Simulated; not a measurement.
Subject: the formation energy of Zn3GaNO3 (P3m1) from the elements. Reaction: Ga (Cmce) + 3 Zn (hcp) + 1/2 N2 (gas) + 3/2 O2 (gas) → Zn3GaNO3 (P3m1). The sign is products less reactants. The value is per atom of the solid.

Zn3GaNO3 (P3m1), 8 atoms in the cell; this is a structure built by hand that this text hasn't matched to a measured one; metallic (partly filled levels) with PBE, k-point mesh 12×12×4 on the run's own vectors.
```xyz
8
Lattice="3.2965 0.0000 0.0000 -1.6483 2.8549 0.0000 0.0000 0.0000 10.5561" Properties=species:S:1:pos:R:3 pbc="T T T"
Ga     0.0000     1.9033     0.1423
N      0.0000     1.9033     1.9838
Zn     1.6483     0.9516     2.5855
O      1.6483     0.9516     4.6870
Zn     0.0000     1.9033     5.1898
O      0.0000     1.9033     7.2972
Zn     1.6483     0.9516     7.7807
O      1.6483     0.9516     9.9158
```

Ga (Cmce), 4 atoms in the cell, k-point mesh 16×16×14 on the run's own vectors. Conventional cell: a = 4.5914 Å, b = 7.7352 Å, c = 4.5770 Å, α = β = γ = 90.00°.

Zn (hcp, P6₃/mmc), 2 atoms in the cell, k-point mesh 30×30×12 on the run's own vectors. Conventional cell: a = b = 2.6474 Å, c = 5.0189 Å, α = β = 90.00°, γ = 120.00°.

An isolated N2 molecule (singlet) in a box of 11 × 11 × 13 Å.

An isolated O2 molecule (triplet) in a box of 11 × 11 × 13 Å.

All numbers come from an electronic-structure code, plane waves with PAW, the program's default PAW set, cutoff 500 eV. The structures are at rest with PBE; other levels are single points on them. Neutral cells; Fermi-Dirac smearing of at most 0.10 eV in the solids, energies taken to zero width. The lattices are those relaxed with PBE, so at other levels the solids can be strained. A dispersion term (D3(BJ), or D4 for r2SCAN) was computed beside these levels and is taken off wherever the name lacks it. The PAW files were made for PBE and serve at the other functionals too. Space groups of crystals are read within 0.01 Å. Nuclei at rest; no vibrational terms. No structure search was made; lower ones may exist.

Task: Predict the value from r2SCAN.

Result: -1.23 eV/atom, for Ga (Cmce) + 3 Zn (hcp) + 1/2 N2 (gas) + 3/2 O2 (gas) → Zn3GaNO3 (P3m1).
